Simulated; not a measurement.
## LiF: response to strain

The reference is LiF in the rock salt structure (space group Fm-3m, No. 225; a = 4.068 Å). Axes: x, y, z lie along the cube axes.

Strains are applied to the cell and any free atomic positions relax; under biaxial strain the out-of-plane vector relaxes too.

The values are results of plane-wave PAW DFT at the PBE level (unnamed code 420 eV), spin-orbit coupling left out, not measurements.

```csv
"biaxial strain, plane normal [111], relaxed out of plane (%)",band gap (eV)
0,8.83
0.42,?
0.83,8.68
1.25,8.60
1.67,8.53
2.08,8.46
2.5,8.38
```

Q: Fit E_g = E₀ + Dε (ε in %) to the rows shown and predict the withheld row.

A: Least squares on the printed values gives E₀ = 8.83 eV, D = -179 meV per % of strain (largest residual 0.00 eV); this predicts 8.75 eV, and the run gives 8.75 eV, in agreement.

No phonon test of stability was made.
